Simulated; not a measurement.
Effect of pressure 45 GPa on CrO2

Start from CrO2 in the rutile structure (space group P4_2/mnm, No. 136; a = 4.392 Å, c = 2.888 Å; ferromagnetic).

It is then changed as follows: a hydrostatic pressure of 45 GPa.

Computed with plane-wave PAW DFT at the PBEsol level (unnamed code 420 eV), no SOC. k-mesh 11×11×16 (Γ-centred); smearing 0.05 eV (Fermi–Dirac).

Lattice parameter a: 4.183 Å (base 4.392 Å)
c/a ratio: 0.669 (base 0.657)
Shortest interatomic distance: 1.785 Å (base 1.884 Å)
Enthalpy H = E + PV relative to the base's energy: +2.43 eV/atom
Band gap: zero (base zero)
Magnetic state: ferromagnetic (base ferromagnetic)
Largest site moment: 1.56 μB (base 1.70 μB)

Final structure:

```
CrO2
1.0
    4.18300     0.00000     0.00000
    0.00000     4.18300     0.00000
    0.00000     0.00000     2.79690
Cr O
2 4
Direct
  0.00000   0.00000   0.00000
  0.50000   0.50000   0.50000
  0.30166   0.30166   0.00000
  0.80166   0.19834   0.50000
  0.19834   0.80166   0.50000
  0.69834   0.69834   0.00000
```

Load acts through the strain it causes; cell and atoms are relaxed under it. No phonon test of stability was made. The relaxation kept the rutile symmetry, whereas real CrO2 distorts to the orthorhombic CaCl2 type well below this pressure, so these values describe compressed rutile, not the stable phase. Competing high-pressure phases were not computed. No Hubbard U is applied and both runs were started and ended ferromagnetic, the order that CrO2 has at ambient pressure.
